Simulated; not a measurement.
## The (21-30) surface of hcp Ru in its 1x1 cell, outermost plane spacing 0.30 Å in the ideal cut

Method: PBE (plane waves to 420 eV, PAW).

Set-up: 24 atoms, 10.1 Å thick at the start (thin: gaps and levels are the slab's own); mesh 9x5x1; 0.1 eV smearing; dipole correction on; all atoms relaxed; start symmetry kept, larger cells not searched; no spin, no spin-orbit, no U.

| Quantity | Value |
|---|---|
| surface energy (mean of both faces) | 3.35 J/m² |
| surface energy before relaxation | 3.45 J/m² |
| work function of the top face | 4.50 eV |
| energy released by relaxation | 0.38 eV |
| cost | roughly 22 core-minutes |
